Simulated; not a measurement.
A self-consistent single point of Sr2SeS (R-3m, 4 atoms in the cell) with the unnamed code

Level of theory: PBEsol, PAW files made with PBE (plane waves; the unnamed code).

Input as run:

Unnamed-code input:
```yaml
# Sr2SeS
crystal:
  lattice:
    - [2.20603500, 1.27365500, 7.21333700]
    - [-2.20603500, 1.27365500, 7.21333700]
    - [0.00000000, -2.54731000, 7.21333700]
  atoms:
    - { symbol: Sr, position_ang: [-0.00000000, -0.00000000, 5.34897792] }
    - { symbol: Sr, position_ang: [-0.00000000, 0.00000000, 16.29103308] }
    - { symbol: Se, position_ang: [0.00000000, 0.00000000, 0.00000000] }
    - { symbol: S, position_ang: [0.00000000, 0.00000000, 10.82000550] }
basis:
  ecutwfc: 30.9 Ry
kpoints:
  mp_grid: { grid: [5, 5, 5] }
hamiltonian:
  xc: pbesol
  pseudopotentials: { paw: { folder: ./paw }, kind: paw }
scf:
  occupations: { method: fermi_dirac, width: 0.0037 Ry }
output:
  forces: true
  eigenvalues: true
  stress: true
```

Log, with long lists cut:

```
basis.fft_grid_basis auto: the FFT boxes are laid along the combinations [[1, 0, -1], [0, 1, -1], [0, 0, 1]] of the cell's own vectors, 4.412, 4.412 and 7.650 …
Pseudopotentials: kind: paw
Pseudopotential: Sr, paw, valence charge 10
Pseudopotential: Se, paw, valence charge 16
Pseudopotential: S, paw, valence charge 6
Crystal: 4 atoms, lattice volume = 121.605 Å³
Basis set: ecut = 420.4159175005146 eV, 2437 PW (Γ), FFT grids on a1−a3, a2−a3, a3, exchange–correlation on 60×60×108 points (8 copies of the dense FFT grid, shifted against one another)
Bands: 26, of which v1, the nominal top of the filled ones, is band 21 counted from 1 (20 counted from 0)
Symmetry: 12 space group operations
Space group: R-3m (ITA 166), of the structure as read, at distance tolerance 5.0e-5 Å
k-points: 19 of 125
PAW frozen core: Sr, regenerated for the run's functional, and the local potential with it
PAW frozen core: Se, regenerated for the run's functional, and the local potential with it
PAW frozen core: S, regenerated for the run's functional, and the local potential with it
Initial density: superposition of atomic densities (chi_scale 0.1, normalization cell, long waves kept (reshape's long-wave potential 0.06 eV rms))
Initial wavefunctions: pseudopotential atomic-orbital guess
Eigensolver: davidson
Functional: x = pbesol(κ = 0.804, μ = 0.12345679012345678), c = pbesol(β = 0.046)
SCF iter   1: F=—  HF=-13303.556485 eV  |F-HF|=—  |Δ(HF+E_count)|=         —  Δρ=4.36e-2  dr2=4.48e0  ethr=3.10e-3  ⟨swp⟩=11.4  Hψ=3076  notcnv=0
all-band conjugate gradients solve this SCF's bands
preconditioner: auto → Resta (q_TF=auto, 2.285 Å⁻¹)
SCF iter   2: F=—  HF=-13302.238244 eV  |F-HF|=—  |Δ(HF+E_count)|=    1.32e0  Δρ=1.90e-2  dr2=6.36e-1  ethr=3.10e-3  ⟨swp⟩=3.5  Hψ=1226  notcnv=0  defer=11
SCF iter   3: F=—  HF=-13302.011533 eV  |F-HF|=—  |Δ(HF+E_count)|=   2.27e-1  Δρ=7.28e-3  dr2=7.86e-2  ethr=1.51e-3  ⟨swp⟩=3.8  Hψ=1198  notcnv=0  defer=15
SCF iter   4: F=—  HF=-13302.004216 eV  |F-HF|=—  |Δ(HF+E_count)|=   7.32e-3  Δρ=2.59e-3  dr2=1.21e-2  ethr=1.87e-4  ⟨swp⟩=3.6  Hψ=1069  notcnv=0  defer=16
SCF iter   5: F=—  HF=-13302.005635 eV  |F-HF|=—  |Δ(HF+E_count)|=   1.42e-3  Δρ=5.93e-4  dr2=5.01e-4  ethr=2.89e-5  ⟨swp⟩=2.0  Hψ=663  notcnv=0  defer=16
SCF iter   6: F=—  HF=-13302.006003 eV  |F-HF|=—  |Δ(HF+E_count)|=   3.68e-4  Δρ=1.19e-4  dr2=1.49e-5  ethr=1.19e-6  ⟨swp⟩=2.1  Hψ=877  notcnv=0  defer=16
SCF iter   7: F=—  HF=-13302.006005 eV  |F-HF|=—  |Δ(HF+E_count)|=   2.36e-6  Δρ=2.34e-5  dr2=6.78e-7  ethr=3.55e-8  ⟨swp⟩=2.2  Hψ=899  notcnv=0  defer=16
SCF iter   8: F=-13302.006006 eV  HF=-13302.006006 eV  |F-HF|=5.10e-8  |Δ(HF+E_count)|=   9.17e-7  Δρ=6.98e-6  dr2=9.15e-8  ethr=2.38e-10  ⟨swp⟩=14.7  Hψ=3162  notcnv=0
SCF 1 converged in 8 iterations: F = -13302.006006 eV  dr2 = 9.15e-8
SCF converged after 8 iterations
Free energy (F): -13302.006006 eV
Harris-Foulkes:  -13302.006006 eV  (|F-HF|=5.10e-8)
Internal energy: -13302.006006 eV  (E = F + TS)
E sigma→0 (E₀):  -13302.006006 eV
Fermi energy:    6.787685 eV
--- Per-component energies (eV) ---
  E_band       = -601.641467
  E_kinetic    = 680.987940
  E_local      = -4618.849513  (includes V_loc(G=0)·N_el)
  E_nonlocal   = 149.723432
  E_hartree    = 1978.334302
  E_xc         = -520.777526
  E_vxc        = -484.555402  (∫ρ·V_xc dr)
  E_paw        = -7958.868491  (= ΣΔE_a)
  E_vpaw       = -285.618431  (= ΣTr[D̂ρ^β])
  E_aug_tail   = -0.000372  (compensation charges beyond the density's cutoff)
  E_ewald      = -3013.894875
  E_core_change = 1.339097  (= ΣΔE_core)
  E_smearing   = -0.000000  (= −TS)
  E_closure    = 0.000000  (closes the sum)
  Σ components = -13302.006006   (vs F -13302.006006, Δ=0.00e0)
--- Forces (eV/Å), atoms counted from 1 ---
  atom   1  Sr     0.00000000     0.00000000     0.01611901
  atom   2  Sr     0.00000000    -0.00000000    -0.01611901
  atom   3  Se    -0.00000000     0.00000000     0.00000000
  atom   4  S     -0.00000000     0.00000000     0.00000000
  max |Σ_I F_I| component: 3.90e-31 eV/Å
--- Stress (GPa, compression-positive) ---
       -3.219257       0.000000       0.000000
        0.000000      -3.219257      -0.000000
        0.000000      -0.000000      -3.235977
  P = ⅓ Tr σ = -3.2248 GPa (-32.248 kbar)
  The stress holds the Pulay correction. Without it, at fixed plane waves, as pw.x and ABINIT print it: P = -3.2304 GPa
--- Band table (eV; the first three rows and the last of 19) ---
  k-point 0: bands = ["-39.9029", "-39.9029", "-39.9013", "-39.8953", "-39.8953", "-28.1931", "-28.1817", "-10.4418", "-10.1862", "-10.1862", "-10.1703", "-10.1695", "-10.1695", "-5.3914", "-4.7278", "3.0575", "4.5028", "4.5028", "5.5459", "5.6218", [...]
  k-point 1: bands = ["-39.9029", "-39.9029", "-39.9012", "-39.8953", "-39.8953", "-28.1895", "-28.1803", "-10.3927", "-10.2477", "-10.2380", "-10.1972", "-10.1820", "-10.1785", "-5.2178", "-4.7931", "3.4258", "4.2882", "4.5402", "4.6089", "5.2215", [...]
  k-point 2: bands = ["-39.9029", "-39.9029", "-39.9012", "-39.8953", "-39.8952", "-28.1826", "-28.1790", "-10.3583", "-10.3392", "-10.2804", "-10.2144", "-10.2109", "-10.2025", "-5.0260", "-4.8074", "3.6259", "3.8565", "4.2858", "4.5847", "4.7000", [...]
  k-point 18: bands = ["-39.9029", "-39.9029", "-39.9012", "-39.8953", "-39.8953", "-28.1863", "-28.1836", "-10.3390", "-10.3018", "-10.2202", "-10.2025", "-10.1999", "-10.1767", "-5.1252", "-4.8841", "3.6979", "3.8792", "4.6267", "4.8744", [...]
```

The run converged in 8 iterations.

The starting cell comes from a database of computed structures (which also holds hypothetical and non-ambient phases and stackings), without a prior relaxation at this level. Its lattice was rescaled by a random factor within 2.5 % of one. With a pressure of about -3 GPa the cell is away from its equilibrium volume at this level. The unnamed code's pressure includes its estimate of the finite-basis (Pulay) stress.
